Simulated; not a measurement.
Take Cu in the fcc (Cu type) structure (space group Fm-3m, No. 225; a = 3.6290 Å; relaxed with 0.1 eV smearing) as the base. Axes: x, y, z lie along the cube axes.

(Cell as relaxed with PBE.)

Levels (PAW, earlier PAW set): PBE (420 eV, no SOC); PBEsol (420 eV, scalar-relativistic without spin-orbit coupling).

Each level relaxes its own structure.

```json
[
 {"base": "volume per atom", "PBE": "11.95 Å³", "PBEsol": "11.31 Å³"},
 {"base": "lattice parameter a", "PBE": "362.9 pm", "PBEsol": "356.3 pm"},
 {"base": "band gap", "PBE": "zero", "PBEsol": "zero"}
]
```

It is then changed as follows: biaxial strain −0.98 %, plane normal [111], relaxed out of plane (Cartesian); in-plane vectors clamped, the third vector and the atoms free.

```csv
quantity,PBE,PBEsol
mean in-plane stress (compression positive),+2.8 GPa,(withheld)
energy relative to the base (free energy F),+2.0 meV/atom,(withheld)
out-of-plane strain,+0.71 %,(withheld)
```

Predict the PBEsol column.


- mean in-plane stress (compression positive), PBEsol: +3.4 GPa
- energy relative to the base (free energy F), PBEsol: +2.3 meV/atom
- out-of-plane strain, PBEsol: +0.69 %

PBE's in-plane stress lies 0.6 GPa below PBEsol's. Neither level is exact; PBEsol is the comparison here, not a measurement.

No phonon test of stability was made. The final runs are not spin-polarised.
